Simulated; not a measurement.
Base system: NaF in the rock salt structure (space group Fm-3m, No. 225; a = 4.629 Å). Axes: x, y, z lie along the cube axes.

The values are results of Kohn–Sham DFT with the PBEsol functional, run with PAW and 420 eV plane waves, no spin-orbit coupling, not measurements.

Modification: the cell is scaled by 0.9900 in all directions; the atoms relax in the strained cell.

Question: Predict the stress tensor and what it implies for the stiffness.

Answer: Stress of the strained cell less that of the base (GPa, compression positive):
```
   1.57    0.00    0.00
   0.00    1.57    0.00
   0.00    0.00    1.57
```

Then B = −ΔP/(ΔV/V₀) with ΔV/V₀ = -0.0297 gives secant stiffness values (nonlinear terms included at this strain): B ≈ 53 GPa.

No phonon test of stability was made.
